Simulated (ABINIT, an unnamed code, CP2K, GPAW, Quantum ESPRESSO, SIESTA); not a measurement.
Zn₃In (Cmcm, 8 atoms in the cell) computed with different codes at matched settings

Self-consistent single point.

```
Zn3In
1.0
    2.56602    -6.51354     0.00000
    2.56602     6.51354     0.00000
    0.00000     0.00000     4.53184
Zn In
6 2
Direct
  0.88460   0.11540   0.25000
  0.11540   0.88460   0.75000
  0.32892   0.18452   0.25000
  0.67108   0.81548   0.75000
  0.18452   0.32892   0.75000
  0.81548   0.67108   0.25000
  0.70532   0.29468   0.75000
  0.29468   0.70532   0.25000
```

All programs got the same cell, k-point mesh and kind of occupations (in the unnamed code's words: kpoints.mp_grid.grid = 3 3 4; scf.occupations.method = fermi_dirac; scf.occupations.width = 0.05 eV); potentials, basis and cutoffs are each program's usual ones.

| code | model | pressure (GPa) | largest force (eV/Å) | k-points | cutoff |
|---|---|---|---|---|---|
| ABINIT | LDA (PW92), PAW (JTH v2.0 LDA PAW) | -6.94 | 0.146 | 12 | 60 Ry |
| SIESTA | LDA PW92, numerical atomic orbitals TZP, PseudoDojo LDA standard norm-conserving potentials (rewritten from UPF to PSML) | -9.56 | 0.134 | 20 | grid 300 Ry |
| GPAW | LDA (Perdew-Wang 92), GPAW PAW datasets LDA (gpaw-data 1.0.1) | -6.83 | 0.141 | 12 | 850 eV |
| CP2K | LDA (Pade form), GPW, DZVP-MOLOPT-SR-GTH basis, GTH-PADE potentials (GTH_POTENTIALS) | -6.16 | 0.142 | 19 | grid 600 Ry |
| unnamed code | LDA (PW92), PAW files made with PBE | -6.62 | 0.144 | 12 | default |
| Quantum ESPRESSO | LDA (PZ), PSlibrary PAW (LDA) pseudopotentials | -8.45 | 0.153 | 12 | 50 Ry |

Size of the force on each atom (eV/Å): Sizes of forces hide their directions.

| code | Zn1 | Zn2 | Zn3 | Zn4 | Zn5 | Zn6 | In7 | In8 |
|---|---|---|---|---|---|---|---|---|
| ABINIT | 0.146 | 0.146 | 0.079 | 0.079 | 0.079 | 0.079 | 0.125 | 0.125 |
| SIESTA | 0.111 | 0.111 | 0.132 | 0.132 | 0.132 | 0.132 | 0.134 | 0.134 |
| GPAW | 0.141 | 0.141 | 0.070 | 0.070 | 0.070 | 0.070 | 0.133 | 0.133 |
| CP2K | 0.142 | 0.142 | 0.075 | 0.075 | 0.075 | 0.075 | 0.120 | 0.120 |
| unnamed code | 0.144 | 0.144 | 0.076 | 0.076 | 0.076 | 0.076 | 0.122 | 0.122 |
| Quantum ESPRESSO | 0.153 | 0.153 | 0.081 | 0.081 | 0.081 | 0.081 | 0.123 | 0.123 |

The spread over the programs that give each value: pressure within 3.40 GPa; largest force within 0.019 eV/Å.

The starting cell comes from a database of computed structures (which also holds hypothetical and non-ambient phases and stackings), without a prior relaxation at this level. On the unnamed code's run: In the base run, with a pressure of about -7 GPa the cell is away from its equilibrium volume at this level. Without a gap this mesh is coarse (it stands for a supercell whose shortest vector is 15 Å).

Why do the programs differ, and what cannot be compared?

Differences of this kind can come from the potentials, where these differ, and from what each basis and cutoff leave unconverged. The valence holds different numbers of electrons (ABINIT 98, SIESTA 146, GPAW 98, CP2K 98, the unnamed code 98, Quantum ESPRESSO 98). The zero of total energies and Fermi levels follows the potentials and each program's conventions, so they are not compared here. SIESTA and CP2K use small atom-centred bases, whose incompleteness enters pressures, forces and empty levels differently from a plane-wave cutoff. The unnamed code's pressure is given at a fixed set of plane waves, as the other plane-wave codes print theirs; with its correction for the finite basis it is -6.58 GPa. The same LDA comes in different parametrisations, which differ slightly. The programs reduce the same mesh by symmetry to different extents, which changes the work and not the result. In the pressure, SIESTA (by 2.68) and Quantum ESPRESSO (by 1.57) lie more than 1 GPa from the median of the plane-wave programs.

The shared mesh is coarse (it stands for a supercell whose shortest vector is 15 Å), so the values are not converged in it.

Left out of this page: Elk (unsound by tests on forces, stress, charge or solver warnings); FLEUR (with a known weakness of the program).

Keys are those of the unnamed code.
